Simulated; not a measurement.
# Ir-slab (1×1) on Ru-slab (1×1), started at parallel, no shift (facing atoms over hollows or bridges; layers strained to one cell); the local minimum reached from a spacing of 2.3 Å, and another start can end elsewhere

Values marked by level come from PBE+D3(BJ) (plane waves to 420 eV, PAW); r2SCAN (plane waves to 500 eV, PAW). Geometries and values that name no level are of the first. Scalar-relativistic, without spin–orbit coupling; the runs are not spin-polarised. Its k-point mesh 18×18×1, Fermi–Dirac width 0.05 eV. A dipole correction is on.

* **gap between facing atomic planes**: 2.21 Å
* **step of the vacuum level across the stack (top less bottom)**: +0.45 eV
* **interaction energy of the frozen layers**: -411.5 meV/Å²
* **interaction energy without the D3 term at this geometry**: -294.2 meV/Å²
* **interaction energy at r2SCAN, without a dispersion term, at this geometry**: -330.4 meV/Å²
* **work functions of the lower and upper faces**: 5.04 and 5.49 eV

```
IrRu
1.0
    2.66752     0.00000     0.00000
   -1.33376     2.31014     0.00000
    0.00000     0.00000    33.30600
Ru Ir
4 4
Direct
  0.33333   0.66667   0.27107
  0.66667   0.33333   0.33365
  0.33333   0.66667   0.39788
  0.66667   0.33333   0.46273
  0.00000   0.00000   0.52915
  0.33333   0.66667   0.59696
  0.66667   0.33333   0.66373
  0.00000   0.00000   0.73005
```
